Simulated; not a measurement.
We consider Be5Au (F-43m, No. 216), described by PBE-D3(BJ) (PAW).

Run with plane-wave cutoff 520 eV, scalar-relativistic PAW data made under PBE.

Computed at the level's own relaxed cell.

Task: Give the computed volume per atom and equilibrium lattice constant a.

Result: 
- volume per atom: 9.05 Å³/atom
- equilibrium lattice constant a: 6.012 Å

Spin–orbit coupling is not included; it can shift volumes and moduli of such heavy elements.

The computed numbers hold no vibrational or temperature effects.
